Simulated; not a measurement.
**N on the 1x1 (0001) surface of hcp Ru, one in a 1x1 cell, started at the site 'hollow Ru-Ru-Ru'**

Method: PBE (plane waves to 420 eV, PAW).

Model: 5-atom slab, 6.3 Å thick at the start under the adsorbate (thin: gaps and levels are the slab's own), 12x12x1 mesh, Fermi-Dirac 0.1 eV, dipole correction, 2 atoms held, the rest relaxed; held to the start's symmetry, so lower structures may exist; no spin, no spin-orbit, no U, no dispersion correction. At the end it is bonded to 3 Ru. In PBE this state lies 0.16 eV over the lowest of the starts that converged ('hollow Ru-Ru-Ru over Ru at depth 2.1 Å').

adsorption energy against ½ N2(g): 0.50 eV
work function of the top face: 6.97 eV
change of the work function: 1.97 eV
change of the step from the bottom to the top vacuum level, against the clean slab: 1.94 eV
energy released by relaxation: 1.22 eV
height of the binding atom over the mean of the host atoms within 0.3 Å of the top one: 1.175 Å
distance from the binding atom to the nearest Ru of each layer, from the top layer down: 1.96 Å, 3.89 Å, 5.88 Å
largest move of a host atom: 0.26 Å
cost: roughly 30 core-seconds

A negative adsorption energy means that the adsorbate is more stable on the surface than in its reference.
